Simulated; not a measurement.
Input:

```yaml
crystal:
  lattice:
    - [2.91703, 0.00000, 0.00000]
    - [1.45851, 2.52622, 0.00000]
    - [1.45851, -0.84207, 2.28668]
  atoms:
    - { symbol: Al, position: [0.00000, 0.00000, 0.00000] }
```

No spin polarisation.

All numbers come from PBE (plane waves to 420 eV, PAW, spin-orbit coupling left out). Settings: 28×28×28 k-points, 0.1 eV Fermi–Dirac smearing.

Problem. Predict the space group, in-plane stress and band gap.

Solution. 
- Space group = R-3m (No. 166)
- Mean in-plane stress (compression positive) = -2.1 GPa
- Band gap = zero

The cells carry an imposed strain or load. No phonon test of stability was made. The cell was made from Al in the fcc (Cu type) structure (space group Fm-3m, No. 225) by this change: biaxial strain +2.08 %, plane normal [111], relaxed out of plane.

The program is an electronic-structure code.
